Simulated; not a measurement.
# ZnSnP2 with two functionals, uniaxial strain ε_zz = −0.45 %

The parent structure is ZnSnP₂ in the chalcopyrite structure (space group I-42d, No. 122; a = 5.702 Å, c = 11.436 Å). Axes: x, y, z lie along a, b, c of the conventional cell.

(Cell as relaxed with PBE.)

Levels (PAW, earlier PAW set): PBE (420 eV, no SOC); PBEsol (420 eV, no spin-orbit coupling).

Each level relaxes its own structure.

```csv
base,PBE,PBEsol
volume per atom,23.24 Å³,22.29 Å³
lattice parameter a,5.702 Å,5.622 Å
band gap,0.68 eV,0.79 eV
```

Modification: uniaxial strain ε_zz = −0.45 %, all other strain components held at zero; the atoms relax in the strained cell.

```csv
quantity,PBE,PBEsol
"valence-band top at Γ (three highest levels, from the VBM)","0.00, -0.02, -0.02 eV","0.00, -0.01, -0.01 eV"
"stress (xx, yy, zz, yz, xz, xy; compression positive)","(0.22, 0.22, 0.46, 0.00, 0.00, 0.00) GPa","(0.25, 0.25, 0.50, 0.00, 0.00, 0.00) GPa"
electron mass,0.060 mₑ (at Γ),"0.071 mₑ along z, 0.067 mₑ across (at Γ)"
```

The two differ in detail. Neither level is exact; PBEsol is the comparison here, not a measurement.

Effective masses come from finite differences of ±0.01 Å⁻¹. Whether these cells are dynamically stable was not tested.
